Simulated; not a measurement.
Substrate model: Si(111) 1x1 surface, 6 top atoms, 3 bilayers, bottom bilayer H-capped and fixed, every top atom capped by H; cell 11.5 x 6.6 Å; one H replaced by SH; about 7 Å thick over the host's atoms, 18 atoms held. Level of theory: PBE-D3(BJ) (plane waves to 420 eV, PAW). k mesh 1 x 2 x 1. The slab states were run without spin polarisation. A thicker slab, a larger cell or a denser mesh can move such energies by a tenth of an eV or more. No zero-point or entropy terms are included. Each state was relaxed from one prepared geometry.

One TMA a cell is brought to Si(111):H with one SH. Relaxed result near the molecule:

```csv
atom,x (Å),y (Å),z (Å)
H(15),1.886,3.386,11.012
H(30),3.865,6.687,11.013
S(47),6.075,3.137,11.627
H(48),6.535,4.398,11.817
Al(a0),4.421,3.311,13.731
C(a1),4.227,5.279,13.705
H(a2),3.526,5.630,12.933
H(a3),3.826,5.631,14.670
H(a4),5.178,5.815,13.558
C(a5),5.854,2.522,14.846
H(a6),5.531,2.535,15.901
H(a7),6.051,1.471,14.589
H(a8),6.809,3.066,14.804
C(a9),2.847,2.183,13.319
H(a10),2.678,1.464,14.136
H(a11),1.927,2.774,13.199
H(a12),2.969,1.580,12.407
```

Problem. What is the adsorption energy against the free TMA and the slab before, and how much of it is dispersion?

Solution. -0.58 eV (negative: bound); the D3 term gives -0.45 eV of it. Bonds to the surface: S(47)-Al(a0) 2.68 Å.

Here TMA is trimethylaluminium monomer, Al(CH3)3.
